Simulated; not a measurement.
Cost and result by functional for the adsorption energy of H on the 1x1 (0001) surface of hcp Ru, one in a 2x2 cell, started at the site 'hollow Ru-Ru-Ru over Ru at depth 2.1 Å', in the program (plane waves, PAW). Single points on the PBE structure, on one kind of machine; costs are rough ratios of the slab run's core time (references not counted) to the cheapest single point. r2SCAN's cost holds its higher cutoff (500 against 420 eV). Differences are taken against r2SCAN for comparison alone: no measured value is at hand, so the table doesn't rank accuracy.

Slab: 17 atoms, 6.3 Å thick at the start under the adsorbate (thin: gaps and levels are the slab's own); k 6x6x1, smearing 0.1 eV, dipole-corrected; 8 atoms held, the rest relaxed; start symmetry kept, larger cells not searched; no spin, no spin-orbit, no U, no dispersion correction. At the end it is bonded to 3 Ru. In PBE this state lies 0.03 eV over the lowest of the starts that converged ('hollow Ru-Ru-Ru'). These notes are the PBE run's. Adsorption energies are against ½ H2(g). A negative adsorption energy means that the adsorbate is more stable on the surface than in its reference.

```json
[
 {"functional": "RPBE", "relative cost": "1", "adsorption energy (eV)": "-0.45", "less r2SCAN (eV)": "0.21"},
 {"functional": "r2SCAN", "relative cost": "2", "adsorption energy (eV)": "-0.66", "less r2SCAN (eV)": "0.00"},
 {"functional": "PBE (the relaxed run's value)", "relative cost": "–", "adsorption energy (eV)": "-0.61", "less r2SCAN (eV)": "0.05"}
]
```

The values span 0.21 eV, while the single points' costs differ by a factor of roughly 2. Differences are of unrounded values.

The program is a first-principles code.
